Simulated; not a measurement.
## Defect calculation: V_O in beta Ga2O3

The numbers are results of PBE, PAW (plane waves to 420 eV), not measurements. Cell: 120 sites, 1×3×2 repeats of a cell of 20 atoms; final energies on a 2×2×2 shifted mesh. Site at the start: the threefold-coordinated O site bonded to two tetrahedral and one octahedral Ga (its number differs between labelling schemes). Charged cells carry a point-charge image correction with potential alignment at far atoms. Dielectric constants: PBE linear response of the host. Host gap at this level: 2.01 eV. A cell of this size leaves errors of a few tenths of an eV. The semilocal functional narrows the gap, so deep levels can fall outside it. Spin–orbit coupling is left out. Each state is the lowest found from its start.

Formation energies E_f are given with the Fermi level at the valence-band maximum. Chemical conditions: Ga-rich (Δμ(O) = -3.04 eV; only phases computed here count, gases as isolated molecules at 0 K); O-rich (Δμ(O) = 0.00 eV; only phases computed here count, gases as isolated molecules at 0 K). Reference phases: O: O2 molecule in a box.

Charges with a result: +2, +1, 0, −1. Others weren't obtained, and one of them could lie lower, also by skipping a charge.

```tsv
charge	moment (μB)	point group	largest move off a lattice site (Å)	image correction with alignment (eV)	E_f, Ga-rich (eV)	E_f, O-rich (eV)
+2	not spin-polarised	Cs	0.82	0.34	-1.47	1.57
+1	1.0	Cs	0.22	0.07	-0.09	2.94
0	not spin-polarised	Cs	0.25	0.00	0.81	3.84
−1*	quenched	Cs	0.25	–	–	–
```

* At this level the carrier isn't localised at the defect: at charge −1 electrons occupy the conduction band. Such a state is shallow or no state of the defect, and this cell gives it no level.

Point groups are those of the whole cell at tolerances of 0.03 and 0.1 Å ("near" where only the looser one holds); none is given for unsettled states.

Starting moments that weren't kept: charge −1 began with 1 μB and ended with 0.0.

Transition levels above the valence-band maximum: ε(+2/+1) = 1.38 eV; ε(+1/0) = 0.90 eV. On the lower envelope of the bound states, inside the gap: (+2/0) at 1.14 eV; the others aren't thermodynamic.

Flagged in the runs: a host whose relaxation on this sampling wasn't shown to rest.

All states together cost very roughly 8 core-hours.
